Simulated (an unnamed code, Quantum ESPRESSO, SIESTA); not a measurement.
**Code comparison for CaMg₆Sn (Amm2, 8 atoms in the cell)**

Relaxation of cell and atoms.

```
CaMg6Sn
1.0
    5.20736     0.00000     0.00000
    0.00000     3.20324     5.92079
    0.00000    -3.20324     5.92079
Ca Mg Sn
1 6 1
Direct
  0.50000   0.16945   0.16945
  0.50000   0.66644   0.16834
  0.50000   0.16834   0.66644
  0.00000   0.82625   0.33145
  0.00000   0.33145   0.82625
  0.00000   0.33739   0.33739
  0.00000   0.83538   0.83538
  0.50000   0.66529   0.66529
```

Shared settings, as the unnamed code writes them: kpoints.mp_grid.grid = 4 3 3; scf.occupations.method = fermi_dirac; scf.occupations.width = 0.1 eV. Potentials and cutoffs stand in the table.

| code | model | final volume (Å³/atom) | cutoff |
|---|---|---|---|
| Quantum ESPRESSO | PBEsol, SSSP 1.1.2 efficiency (PBE) pseudopotentials | 24.03 | 40 Ry |
| SIESTA | GGA PBEsol, numerical atomic orbitals DZP, PseudoDojo PBEsol standard norm-conserving potentials (rewritten from UPF to PSML) | 25.49 | grid 400 Ry |
| unnamed code | PBEsol, PAW files made with PBE | 24.02 | default |

The spread over the programs that give each value: final volume within 1.47 Å³/atom.

SIESTA uses small atom-centred bases, whose incompleteness enters pressures, forces and empty levels differently from a plane-wave cutoff. The programs treat the finite-basis stress differently while the cell relaxes: the unnamed code adds an estimate of it.

The starting cell comes from a database of computed structures (which also holds hypothetical and non-ambient phases and stackings), without a prior relaxation at this level.

Keys are those of the unnamed code.
